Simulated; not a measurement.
A 145-atom cell of Al on the Si site + 1 H in 6H silicon carbide, charge 0, off equilibrium (a step of a relaxation). Computed with PBE, PAW (plane waves to 420 eV). Γ-point k-points, no spin polarisation. The relaxation began from host sites, with small random moves. Other starts of this defect can end lower.

```
145
Lattice="9.285 0.000 0.000 0.000 10.721 0.000 0.000 0.000 15.186" Properties=species:S:1:pos:R:3 pbc="T T T"
Al     0.121     0.212     7.565
Si    -0.007    -0.002    15.187
Si    -0.002     1.785     2.530
Si    -0.006     1.789    12.656
Si    -0.003     3.573     5.061
Si    -0.005     3.579    10.123
Si     1.576     0.918     5.037
Si     1.530     0.898    10.134
Si     1.582     2.715     7.579
Si     1.544     2.678    15.186
Si     1.544     4.463     2.534
Si     1.544     4.468    12.653
C     -0.007    -0.006     1.908
C     -0.020     0.007     9.585
C      0.002     1.781     4.433
C     -0.003     1.788    14.555
C     -0.005     3.572     6.963
C     -0.005     3.578    12.024
C      1.705     1.004     6.895
C      1.546     0.902    12.033
C      1.545     2.675     1.902
C      1.551     2.693     9.494
C      1.544     4.469     4.434
C      1.542     4.467    14.552
Si    -0.007     5.351     7.596
Si    -0.005     5.355    15.189
Si    -0.007     7.146     2.533
Si    -0.006     7.144    12.664
Si    -0.039     8.956     5.058
Si    -0.005     8.948    10.154
Si     1.541     6.259     5.063
Si     1.540     6.262    10.132
Si     1.520     8.050     7.633
Si     1.542     8.038    15.188
Si     1.539     9.826     2.536
Si     1.539     9.833    12.658
C     -0.004     5.354     1.910
C     -0.007     5.371     9.500
C     -0.010     7.154     4.445
C     -0.006     7.143    14.562
C     -0.109     8.892     7.014
C     -0.009     8.929    12.048
C      1.528     6.272     6.965
C      1.541     6.261    12.029
C      1.541     8.035     1.909
C      1.533     8.052     9.522
C      1.536     9.832     4.445
C      1.542     9.828    14.556
Si     3.119     0.025     7.587
Si     3.090    -0.003    15.185
Si     3.100     1.791     2.518
Si     3.090     1.790    12.654
Si     3.098     3.582     5.056
Si     3.088     3.580    10.124
Si     4.646     0.902     5.053
Si     4.635     0.901    10.125
Si     4.639     2.688     7.590
Si     4.638     2.681    15.181
Si     4.640     4.465     2.530
Si     4.638     4.473    12.653
C      3.087    -0.006     1.907
C      3.092     0.018     9.493
C      3.110     1.799     4.402
C      3.092     1.787    14.552
C      3.105     3.611     6.956
C      3.090     3.581    12.023
C      4.661     0.897     6.952
C      4.638     0.901    12.025
C      4.639     2.682     1.890
C      4.636     2.692     9.497
C      4.642     4.473     4.427
C      4.636     4.471    14.550
Si     3.094     5.386     7.594
Si     3.091     5.359    15.186
Si     3.089     7.145     2.533
Si     3.087     7.152    12.655
Si     3.082     8.938     5.066
Si     3.091     8.951    10.130
Si     4.636     6.259     5.060
Si     4.634     6.265    10.129
Si     4.621     8.055     7.594
Si     4.637     8.039    15.185
Si     4.635     9.824     2.534
Si     4.637     9.832    12.652
C      3.091     5.356     1.904
C      3.086     5.375     9.502
C      3.088     7.150     4.435
C      3.088     7.149    14.554
C      3.059     8.947     6.960
C      3.087     8.943    12.028
C      4.633     6.273     6.960
C      4.636     6.264    12.027
C      4.636     8.035     1.907
C      4.632     8.055     9.500
C      4.631     9.826     4.435
C      4.637     9.828    14.553
Si     6.198     0.024     7.578
Si     6.182    -0.003    15.187
Si     6.182     1.788     2.522
Si     6.181     1.790    12.661
Si     6.183     3.575     5.058
Si     6.183     3.578    10.128
Si     7.728     0.916     5.058
Si     7.732     0.906    10.140
Si     7.722     2.686     7.591
Si     7.733     2.676    15.187
Si     7.732     4.460     2.531
Si     7.732     4.467    12.655
C      6.181    -0.007     1.903
C      6.188     0.012     9.503
C      6.182     1.794     4.409
C      6.183     1.788    14.558
C      6.172     3.587     6.957
C      6.184     3.580    12.028
C      7.678     0.954     6.918
C      7.723     0.905    12.039
C      7.735     2.673     1.903
C      7.731     2.683     9.501
C      7.735     4.460     4.427
C      7.733     4.467    14.554
Si     6.161     5.350     7.596
Si     6.187     5.358    15.185
Si     6.184     7.143     2.532
Si     6.184     7.151    12.654
Si     6.177     8.935     5.060
Si     6.179     8.948    10.124
Si     7.725     6.244     5.053
Si     7.729     6.253    10.133
Si     7.654     7.934     7.594
Si     7.733     8.038    15.189
Si     7.728     9.828     2.529
Si     7.729     9.833    12.659
C      6.188     5.354     1.904
C      6.179     5.371     9.502
C      6.184     7.146     4.431
C      6.186     7.148    14.555
C      6.167     8.921     6.963
C      6.184     8.939    12.025
C      7.715     6.199     6.950
C      7.730     6.257    12.028
C      7.732     8.035     1.909
C      7.724     8.033     9.495
C      7.715     9.838     4.436
C      7.731     9.826    14.558
H     -0.781    -1.215     7.815
```

Task: Which atoms (counted from 1) feel the largest forces, and how much energy is released by the end of this relaxation?

Result: 
```
atom      Fx     Fy     Fz  size (eV/Å)
-----  -----  -----  -----  -----------
H145    1.31  -0.83  -1.24         1.99
Al1    -0.73   0.51   0.60         1.08
Si129  -0.60  -0.53   0.13         0.82
C14     0.36   0.15  -0.36         0.53
C19    -0.15  -0.43  -0.10         0.47
C115    0.34  -0.17   0.10         0.39
```
Relaxation lowers the energy by 0.54 eV.
